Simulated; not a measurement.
Consider SiO₂ in the CdI2 type structure (space group P-3m1, No. 164; a = 2.670 Å, c = 4.509 Å; a hypothetical phase, not in the database extracts checked; layered, stacked along the Cartesian z axis).

The change: the layers are restacked (one layer a cell, next layer shifted by a/√3 one way, start R-3m; a/√3 is a third of the long diagonal of a hexagonal layer's cell, and shifts in brackets are in units of the in-plane vectors) and relaxed.

Levels (PAW, earlier PAW set): PBEsol-D3(BJ) (420 eV, no SOC); PBEsol+SOC (420 eV, noncollinear with spin-orbit coupling).

The geometry is relaxed with PBEsol-D3(BJ).

| Quantity | Value |
|---|---|
| PBEsol-D3(BJ) band gap | 6.34 eV |
| PBEsol-D3(BJ) smallest direct gap | 6.76 eV |
| PBEsol-D3(BJ) width of the top valence band | 1.47 eV |

Q: How does going to PBEsol+SOC change the band gap, electron mass, smallest direct gap and width of the top valence band?

A: The band gap stays 6.34 eV; the electron mass comes out as 0.78 mₑ along c, 0.38 mₑ across (at Γ); the smallest direct gap remains 6.76 eV; the width of the top valence band remains 1.47 eV.

Single points use the geometry relaxed with PBEsol-D3(BJ). The spin-orbit shifts are approximate. Masses are band curvatures over ±0.01 Å⁻¹ around the edge. Whether these cells are dynamically stable was not tested.
